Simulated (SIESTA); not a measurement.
Worked example: self-consistent single point of a (001) slab of PbTe (cut from a parent of space group no. 225; 8 atoms in the cell) in SIESTA.

Computed with GGA PBE, numerical atomic orbitals DZP, PseudoDojo PBE standard norm-conserving potentials (rewritten from UPF to PSML) (SIESTA).

```
CELL_PARAMETERS angstrom
      4.55421     0.00000     0.00000
     -4.55421     4.55421     0.00000
      0.00000     0.00000    23.66092
ATOMIC_POSITIONS crystal
  Pb 0.00000 0.00000 0.43195
  Pb 0.00000 0.50000 0.29585
  Pb 0.00000 0.00000 0.70415
  Pb 0.00000 0.50000 0.56805
  Te 0.00000 0.50000 0.43195
  Te 0.00000 0.00000 0.29585
  Te 0.00000 0.50000 0.70415
  Te 0.00000 0.00000 0.56805
```

Reference input (self-consistent single point, DFT, GGA PBE, numerical atomic orbitals DZP, PseudoDojo PBE standard norm-conserving potentials (rewritten from UPF to PSML)): XC.functional = GGA; XC.authors = PBE; potentials = PseudoDojo PBE standard; PAO.BasisSize = DZP; PAO.EnergyShift = 0.01 Ry; MeshCutoff = 350 Ry; kgrid.MonkhorstPack = 4 4 1; OccupationFunction = FD; ElectronicTemperature = 0.05 eV; MaxSCFIterations = 150; SCF.Mixer.Method = Broyden; SCF.Mixer.Weight = 0.1. This run's input differs from it in these lines:

```diff
@@ -34,4 +34,4 @@
 %block kgrid.MonkhorstPack
-    4   0   0  0.0
-    0   4   0  0.0
+    3   0   0  0.0
+    0   3   0  0.0
     0   0   1  0.0
```

The program printed (abridged):

```
        iscf     Eharris(eV)        E_KS(eV)     FreeEng(eV)     dDmax    Ef(eV) dHmax(eV)
   scf:    1   -19018.293837   -19005.618501   -19005.618503  0.685857 -3.069003  4.702932
   scf:    2   -19006.483489   -19006.080675   -19006.080676  0.023972 -3.172446  3.338474
   scf:    3   -19006.930575   -19006.541520   -19006.541522  0.032847 -3.288367  2.178245
   scf:    4   -19006.968126   -19006.815648   -19006.815654  0.046342 -3.417247  0.914046
   scf:    5   -19006.856670   -19006.847118   -19006.847121  0.019513 -3.485163  0.339831
   [... 3 lines left out ...]
   scf:    9   -19006.854158   -19006.854111   -19006.854114  0.001090 -3.455884  0.010657
   scf:   10   -19006.854106   -19006.854109   -19006.854112  0.000082 -3.455338  0.011310
   scf:   11   -19006.854117   -19006.854115   -19006.854119  0.000177 -3.455740  0.001398
   scf:   12   -19006.854116   -19006.854115   -19006.854119  0.000031 -3.455430  0.000501
SCF Convergence by DM+H criterion
max |DM_out - DM_in|         :     0.0000311256
max |H_out - H_in|      (eV) :     0.0005008884
SCF cycle converged after 12 iterations

Using DM_out to compute the final energy and forces

siesta: E_KS(eV) =           -19006.8541

siesta: E_KS - E_eggbox =    -19006.8541

siesta: Atomic forces (eV/Ang):
     1   -0.000000   -0.000000   -0.371038
     2    0.000000    0.000000    0.213368
     3    0.000000   -0.000000   -0.213368
     4    0.000000   -0.000000    0.371038
     5    0.000000    0.000000   -0.300475
     6   -0.000000   -0.000000   -0.215051
     7    0.000000    0.000000    0.215051
     8    0.000000   -0.000000    0.300475
   Tot    0.000000    0.000000    0.000000
   Max    0.371038
   Res    0.163230    sqrt( Sum f_i^2 / 3N )
   Max    0.371038    constrained

   [... lines left out ...]
siesta: FreeEng =    -19006.854119
   [... lines left out ...]

siesta: Cell volume =        490.746186 Ang**3

siesta: Pressure (static):
siesta:                Solid            Molecule  Units
siesta:           0.00006297          0.00004685  Ry/Bohr**3
siesta:           0.00578133          0.00430145  eV/Ang**3
siesta:           9.26270855          6.89168836  kBar

siesta: Electric dipole (a.u.)  =    0.000000    0.000000    0.000000
siesta: Electric dipole (Debye) =    0.000000    0.000000    0.000000
```

The run converged in 12 iterations. Against the reference run the free energy drops by 24.7 meV/atom, the largest force hardly changes (0.377 to 0.371 eV/Å), but the force on the outer Te atoms grows from 0.056 to 0.215 eV/Å, so the forces are not converged in the mesh either, and the gap on the mesh goes from 1.246 to 1.276 eV.

The starting cell has typed, rounded lattice constants, without a prior relaxation at this level. The slab is cut from that crystal, and its faces are unrelaxed. Its lattice was rescaled by up to half a per cent. Spin-orbit coupling is off. Spin polarisation is off, though cut faces can carry moments; a gap of a slab can lie between surface states. Values carry the incompleteness of an atom-centred basis. Another mesh or the band path of this cell gives a smaller gap, so this value is not converged in the mesh.

Cost on one core of a shared machine: roughly 60 s.
